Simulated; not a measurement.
Functionals side by side, with their cost (level): a (111) slab of Pd (cut from a parent of space group no. 225; 12 atoms in the cell)

Cell: a = 5.5742 Å, b = 5.5742 Å, c = 18.5233 Å, α = 90.00°, β = 90.00°, γ = 60.00°.

Program: an electronic-structure code, PAW files; each row names its functional.

Base settings: kpoints.mp_grid.grid = 7 7 1; hamiltonian.xc = pbe; hamiltonian.pseudopotentials = {kind: paw} (the program's default PAW files); scf.occupations.method = cold; scf.occupations.width = 0.1 eV; efield.axis = 3; efield.dipole_correction = true.

Differences are taken from r2SCAN, a reference of convenience: it is no measurement, and no ranking of the functionals follows.

Core times come from one kind of shared machine and are given to one figure; runs under 30 s give none.

The starting cell comes from a database of computed structures (which also holds hypothetical and non-ambient phases and stackings), without a prior relaxation at this level. The slab is cut from that crystal, and its faces are unrelaxed. Its lattice was rescaled in the plane by a random factor within 2.5 % of one. Spin polarisation is off.

```
level       largest difference in the force on any atom (eV/Å)  core time / reference (rough)
----------  --------------------------------------------------  -----------------------------
LDA (PW92)                                               0.487                              –
PBEsol                                                   0.247                            0.4
RPBE                                                     0.349                              –
revPBE                                                   0.293                              –
BLYP                                                     0.585                              –
PBE                                                      0.150                            0.4
r2SCAN                                                   0.000                              1
```

Keys are those of the program.
